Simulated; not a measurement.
Band offset of ZnS/ZnSe (001) on ZnS by the potential line-up, from a (001) superlattice of 6 double layers of ZnS and 6 of ZnSe (both in the zinc blende type), in-plane lattice that of ZnS; the cell holds Zn12S6Se6. Offsets are the edge of ZnSe less that of ZnS.

Values marked by level come from PBE (plane waves to 420 eV, PAW); r2SCAN (plane waves to 500 eV, PAW); HSE06 (plane waves to 420 eV, PAW); HSE06 with spin-orbit coupling (plane waves to 420 eV, PAW). Geometries and values that name no level are of the first. Values not marked SOC have no spin–orbit coupling; PBE gaps are too small against experiment. Its k-point mesh 6×6×1, Fermi–Dirac width 0.01 eV. HSE06 ran on meshes of its own (5×5×1, 5×5×4, 5×5×3); its edges and gaps are taken over the mesh and over extra points off it, mostly where PBE has its edges.

| quantity (eV) | ZnS | ZnSe |
|---|---|---|
| valence edge over the bulk's mean potential (HSE06) | 1.463 | 1.304 |
| conduction edge over the same (HSE06) | 4.689 | 3.562 |

In the superlattice the mean electrostatic potential energy in ZnSe lies +0.909 eV against that in ZnS (PBE).

Task: Work out the offsets and the type of alignment.

Result: Valence: 1.304 − (1.463) + (+0.909) = +0.75 eV. Conduction: 3.562 − (4.689) + (+0.909) = -0.22 eV. The junction is type I (straddling).
